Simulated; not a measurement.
Results of PBEsol (plane waves, PAW) for Mn3GeN (model structure, from the cubic perovskite type, Pm-3m, No. 221).

Numerical settings: plane-wave cutoff 520 eV, 16×16×16 k mesh, Fermi–Dirac smearing 0.05 eV, spin-polarised with parallel moments, scalar-relativistic PAW data made under PBE.

Cell (relaxed with PBEsol):

```
Mn3GeN
1.0
    3.71617     0.00000     0.00000
    0.00000     3.71617     0.00000
    0.00000     0.00000     3.71617
Ge N Mn
1 1 3
Direct
  0.00000   0.00000   0.00000
  0.50000   0.50000   0.50000
  0.00000   0.50000   0.50000
  0.50000   0.50000   0.00000
  0.50000   0.00000   0.50000
```
Starting moments (μB, in the order of the record's atoms Ge N Mn Mn Mn): 0.0 0.0 4.0 4.0 4.0.

What does this level give for the magnetic moment (largest site, within a sphere)?


- magnetic moment (largest site, within a sphere) = 0.65 μB

The run finds no gap.

Note: the magnetic order was assumed, not searched for or taken from measurement; the moments ended far under their starting size, a low-moment state that need not be the lowest; the cell keeps the symmetry of its start, so it can be a saddle point.

Moments are spin moments.

Cost on a shared machine: around 110 core-seconds (rough).

A model structure was made by putting elements into a prototype or built by hand; it is no filed structure, need not be a known phase, and can be a saddle point held by its symmetry.

The program is a code for electronic structure.
